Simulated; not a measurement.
Symmetric slabs, relaxed from ideal cuts in 1x1 cells, of group IV semiconductors: ionisation potential (eV) by functional, in the program (plane waves, PAW). All structures are PBE's; the other columns are single points with references at the same level. No spin-orbit coupling, Hubbard U or dispersion. The star marks 2H silicon carbide as a metastable polytype. Rows without a star aren't all ground states: diamond is metastable to graphite, and the 3C, 4H and 6H polytypes of silicon carbide lie close in energy.

| system | PBE | LDA | PBEsol | RPBE | r2SCAN |
|---|---|---|---|---|---|
| 3C silicon carbide (110) (cut with C + Si on top), ideal cut with outer spacing 1.55 Å | 6.04 | 6.31 | 6.07 | 5.93 | 6.26 |
| diamond (210), ideal cut with outer spacing 0.40 Å | 6.28 | 6.55 | 6.29 | 6.16 | [?] |
| silicon (211), ideal cut with outer spacing 1.12 Å | 4.84 | 4.98 | 4.84 | 4.79 | 5.02 |
| silicon (111), ideal cut with outer spacing 0.79 Å | 4.84 | 4.98 | 4.83 | 4.79 | 5.04 |
| 2H silicon carbide* (11-20) (cut with 2 C + 2 Si on top), ideal cut with outer spacing 1.55 Å | 5.70 | [?] | 5.73 | 5.59 | 5.91 |
| diamond (100), ideal cut with outer spacing 0.89 Å | 7.78 | 8.00 | 7.77 | 7.67 | 8.03 |
| diamond (311), ideal cut with outer spacing 0.81 Å | 6.30 | 6.58 | 6.31 | 6.18 | 6.46 |
| 4H silicon carbide (10-10) (cut with C + Si on top), ideal cut with outer spacing 0.89 Å | 5.66 | [?] | 5.69 | 5.56 | 5.89 |
| silicon (332), ideal cut with outer spacing 0.58 Å | 4.87 | 4.99 | 4.86 | 4.83 | 5.09 |
| diamond (331), ideal cut with outer spacing 0.20 Å | 6.13 | 6.42 | 6.16 | 6.00 | 6.27 |
| silicon (310), ideal cut with outer spacing 0.86 Å | 4.45 | [?] | 4.46 | 4.39 | [?] |
| 6H silicon carbide (10-10) (cut with 2 C + 2 Si on top), ideal cut with outer spacing 0.89 Å | 6.16 | 6.38 | 6.18 | 6.07 | 6.40 |

Task: Complete the blanks.

Result: 
- diamond (210), ideal cut with outer spacing 0.40 Å, r2SCAN: 6.43
- 2H silicon carbide* (11-20) (cut with 2 C + 2 Si on top), ideal cut with outer spacing 1.55 Å, LDA: 5.95
- 4H silicon carbide (10-10) (cut with C + Si on top), ideal cut with outer spacing 0.89 Å, LDA: 5.90
- silicon (310), ideal cut with outer spacing 0.86 Å, LDA: 4.61
- silicon (310), ideal cut with outer spacing 0.86 Å, r2SCAN: 4.59

The rows are a random draw from the class, without slabs that broke up, higher cuts of a face and adsorbates that left their site. Mean shift from PBE over these rows: LDA 0.22 eV (from 0.13 to 0.30, 12 rows); PBEsol 0.01 eV (from -0.01 to 0.03, 12 rows); RPBE -0.09 eV (from -0.13 to -0.04, 12 rows); r2SCAN 0.19 eV (from 0.14 to 0.25, 12 rows).

The program is a first-principles code.
